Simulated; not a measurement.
BeSe under load (space group F-43m), r2SCAN with spin-orbit coupling, rigid bands run with an electronic-structure code. Condition of this run: hydrostatic pressure 2 GPa (the target of the relaxation). Band gap 2.93 eV, N_c = 1.92e19 cm⁻³ and N_v = 2.39e19 cm⁻³ at 300 K, conductivity masses of 0.350 mₑ (electrons) and 0.573 mₑ (holes). Take k_BT = 0.02585 eV.

### Question
What thermal injection velocity √(2k_BT/πm) limits a ballistic channel?

### Answer
9.09e6 cm/s for electrons and 7.11e6 cm/s for holes, a ratio of √(m_h/m_e) = 1.28, for dilute carriers.

### Question
A film of it is 3 nm thick. Estimate the confinement energies in an infinite well.

### Answer
ħ²π²/(2m t²) = 0.376 eV·nm²/(m/mₑ × t²) gives 119 meV for electrons and 72.9 meV for holes, so the gap would widen to about 3.12 eV. Finite barriers and nonparabolic bands lower this, and with several valleys or bands the heaviest mass along the normal sets the lowest level, not this average.

### Question
Find the intrinsic carrier density and the intrinsic Fermi level.

### Answer
n_i = √(N_c N_v) exp(−E_g/2k_BT) = 2.14e19 × exp(−56.67) = 5.2e-6 cm⁻³. The level lies (k_BT/2) ln(N_v/N_c) = 3 meV from mid-gap (positive towards the conduction band). Each 0.1 eV added to the gap lowers n_i by a factor of 6.9.

Rigid bands with the computed gap; masses take one relaxation time for all states.
